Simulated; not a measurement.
Start from GaAs in the wurtzite structure (space group P6_3mc, No. 186; a = 3.988 Å, c = 6.576 Å; a cell from a computed database, its experimental status unchecked).

Now apply this change: P takes the place of As on all its sites; the structure is relaxed again.

Levels (PAW): PBEsol (420 eV, no spin-orbit coupling); PBEsol+SOC (420 eV, spin-orbit coupling included).

The geometry is relaxed with PBEsol.

| Property | Value |
|---|---|
| PBEsol width of the top valence band | 3.00 eV |
| PBEsol lowest conduction level above the VBM at special points | Γ 1.29 eV; M 1.40 eV; L 1.58 eV; K 2.05 eV |

With PBEsol+SOC at the same geometry, the hole mass is 0.90 mₑ along c, 0.19 mₑ across (at Γ); the width of the top valence band grows by 0.02 eV, from 3.00 eV to 3.02 eV; the lowest conduction level above the VBM at special points becomes Γ 1.26 eV; M 1.37 eV; L 1.56 eV; K 2.02 eV (PBEsol: Γ 1.29 eV; M 1.40 eV; L 1.58 eV; K 2.05 eV).

Single points use the geometry relaxed with PBEsol. The spin-orbit shifts are approximate. The levels and masses belong to the bands next to the band gap. Effective masses come from finite differences of ±0.01 Å⁻¹. No phonon test of stability was made. For GaP in this form, whether it has been made was not checked. This is not the structure that GaP has at room temperature and ambient pressure. This is not the structure that GaAs has at room temperature and ambient pressure.
